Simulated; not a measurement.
Electronic density of states of amorphous W$_{16}$Si$_{12}$N$_{24}$, density 10.00 g/cm³, on a 2×2×2 Γ-centred mesh with a Gaussian width of 0.1 eV; energies count from the Fermi level. Cell and mesh are small, so fine structure isn't converged. Method: PBE, scalar-relativistic without spin-orbit coupling (plane waves to 420 eV, PAW). Sampling: a 2×2×2 Γ-centred mesh; Fermi-Dirac width 0.1 eV; no spin polarisation. The usual formal charges leave 72 electrons over, and on this mesh the bands overlap at the Fermi energy, with no gap.

Preparation: random packing, a CHGNet melt and quench, and a DFT relaxation. N atoms were pushed apart under 1.9 Å during the dynamics, to hinder bonds among them. The hot cell was widened where its pressure passed 15 GPa and brought back towards the set density. It is the lowest in DFT energy of 2 quenches. It is a model cell: composition and starting density were chosen by hand, and all elements were melted together. No dispersion term was used. Its density started from a set value of 11.61 and ended at 10.00 g/cm³. Cooling (nominally 380 K/ps over its main leg) ran many orders faster than in experiment, which tends to leave more defects and strain. Values belong to this one cell and scatter from quench to quench. Volume and shape were free in the relaxation. On a 2×2×2 Γ-centred mesh force components of up to 0.37 eV/Å stay, since the relaxation ran on one k-point at (1/4, 1/4, 1/4).

(E - EF (eV), states/(eV atom)): (-12.00, 0.00); (-11.90, 0.00); (-11.80, 0.00); (-11.70, 0.00); (-11.60, 0.00); (-11.50, 0.00); (-11.40, 0.00); (-11.30, 0.00); (-11.20, 0.00); (-11.10, 0.00); (-11.00, 0.04); (-10.90, 0.14); (-10.80, 0.14); (-10.70, 0.07); (-10.60, 0.08); (-10.50, 0.09); (-10.40, 0.09); (-10.30, 0.11); (-10.20, 0.10); (-10.10, 0.16); (-10.00, 0.22); (-9.90, 0.23); (-9.80, 0.20); (-9.70, 0.21); (-9.60, 0.21); (-9.50, 0.21); (-9.40, 0.21); (-9.30, 0.15); (-9.20, 0.09); (-9.10, 0.11); (-9.00, 0.13); (-8.90, 0.10); (-8.80, 0.16); (-8.70, 0.24); (-8.60, 0.22); (-8.50, 0.20); (-8.40, 0.29); (-8.30, 0.32); (-8.20, 0.28); (-8.10, 0.33); (-8.00, 0.32); (-7.90, 0.32); (-7.80, 0.36); (-7.70, 0.42); (-7.60, 0.50); (-7.50, 0.47); (-7.40, 0.41); (-7.30, 0.40); (-7.20, 0.39); (-7.10, 0.42); (-7.00, 0.48); (-6.90, 0.57); (-6.80, 0.50); (-6.70, 0.36); (-6.60, 0.40); (-6.50, 0.49); (-6.40, 0.55); (-6.30, 0.53); (-6.20, 0.48); (-6.10, 0.50); (-6.00, 0.52); (-5.90, 0.59); (-5.80, 0.57); (-5.70, 0.55); (-5.60, 0.57); (-5.50, 0.53); (-5.40, 0.48); (-5.30, 0.51); (-5.20, 0.56); (-5.10, 0.54); (-5.00, 0.46); (-4.90, 0.47); (-4.80, 0.58); (-4.70, 0.61); (-4.60, 0.57); (-4.50, 0.58); (-4.40, 0.57); (-4.30, 0.51); (-4.20, 0.57); (-4.10, 0.58); (-4.00, 0.51); (-3.90, 0.51); (-3.80, 0.54); (-3.70, 0.54); (-3.60, 0.51); (-3.50, 0.58); (-3.40, 0.56); (-3.30, 0.49); (-3.20, 0.47); (-3.10, 0.40); (-3.00, 0.44); (-2.90, 0.48); (-2.80, 0.46); (-2.70, 0.46); (-2.60, 0.53); (-2.50, 0.50); (-2.40, 0.51); (-2.30, 0.47); (-2.20, 0.41); (-2.10, 0.38); (-2.00, 0.36); (-1.90, 0.32); (-1.80, 0.34); (-1.70, 0.42); (-1.60, 0.38); (-1.50, 0.38); (-1.40, 0.36); (-1.30, 0.36); (-1.20, 0.32); (-1.10, 0.34); (-1.00, 0.34); (-0.90, 0.33); (-0.80, 0.30); (-0.70, 0.31); (-0.60, 0.39); (-0.50, 0.36); (-0.40, 0.32); (-0.30, 0.29); (-0.20, 0.25); (-0.10, 0.22); (0.00, 0.30); (0.10, 0.32); (0.20, 0.32); (0.30, 0.27); (0.40, 0.30); (0.50, 0.38); (0.60, 0.39); (0.70, 0.42); (0.80, 0.44); (0.90, 0.43); (1.00, 0.47); (1.10, 0.47); (1.20, 0.43); (1.30, 0.41); (1.40, 0.40); (1.50, 0.42); (1.60, 0.45); (1.70, 0.49); (1.80, 0.54); (1.90, 0.50); (2.00, 0.47); (2.10, 0.48); (2.20, 0.49); (2.30, 0.46); (2.40, 0.55); (2.50, 0.55); (2.60, 0.52)
